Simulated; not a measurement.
The starting structures come from a database of crystals and need not be the phases stable at ambient conditions.

Input:

```
FeNi
1.0
    2.51218     0.00000     0.00000
    0.00000     2.51218     0.00000
    0.00000     0.00000     3.53076
Fe Ni
1 1
Cartesian
  0.00000   0.00000   0.00000
  1.25609   1.25609   1.76538
```

Space group of this cell: P4/mmm. The cell is taken as given; by PBEsol its mean pressure is -6.5 GPa.

Signs of the converged moments (0: under 0.4 μB), in the order of the atoms: + +.

Method: PBEsol (plane waves, PAW).

Varied: the period of the mesh of the couplings. Costs are rough processor-time ratios of whole runs on one shared host; the tightest setting serves as the reference and is not exact either. The collinear order is imposed.

```json
[
 {"setting": "8×8×6", "rough cost against the tightest": "about 1/40", "mean-field ordering temperature (K)": "1250"},
 {"setting": "10×10×8", "rough cost against the tightest": "about 1/20", "mean-field ordering temperature (K)": "1210"},
 {"setting": "12×12×8", "rough cost against the tightest": "about 1/9", "mean-field ordering temperature (K)": "1160"},
 {"setting": "16×16×12", "rough cost against the tightest": "within a factor of 2", "mean-field ordering temperature (K)": "1180"},
 {"setting": "18×18×14", "rough cost against the tightest": "1", "mean-field ordering temperature (K)": "1190"}
]
```

### Question
Which is the loosest setting from which on the mean-field ordering temperature stays within 36 K of the tightest one?

### Answer
10×10×8; its cost against the tightest setting's is about 1/20. The loosest setting misses by 62 K.
